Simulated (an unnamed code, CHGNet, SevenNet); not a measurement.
## How the c axis length of ZrO2 (model structure, started from the tetragonal ZrO2 type, P4₂/nmc, No. 137, 6 atoms in the cell; like a known high-temperature phase) moves with the method

No measured value is used here.

```tsv
level (code)	value (Å)
CHGNet 0.3.0	5.287
SevenNet-0	5.311
SevenNet-l3i5	5.306
LDA (unnamed code)	…
PBE (unnamed code)	5.284
PBEsol (unnamed code)	…
r²SCAN (unnamed code)	5.229
```

Q: Some entries are withheld; supply them.

A: 
- LDA (unnamed code), value (Å): 5.113
- PBEsol (unnamed code), value (Å): 5.179

Cutoffs differ between the levels. The unnamed code's density-functional and Hartree–Fock values are scalar-relativistic unless marked +SOC, with PAW data made under PBE.

Machine-learned potentials (CHGNet 0.3.0, SevenNet-0, SevenNet-l3i5) are trained on DFT data: a solid inside that data is no test of them.

A model structure was made by putting elements into a prototype or built by hand; here it ended with the formula and space group of a phase in our tables.
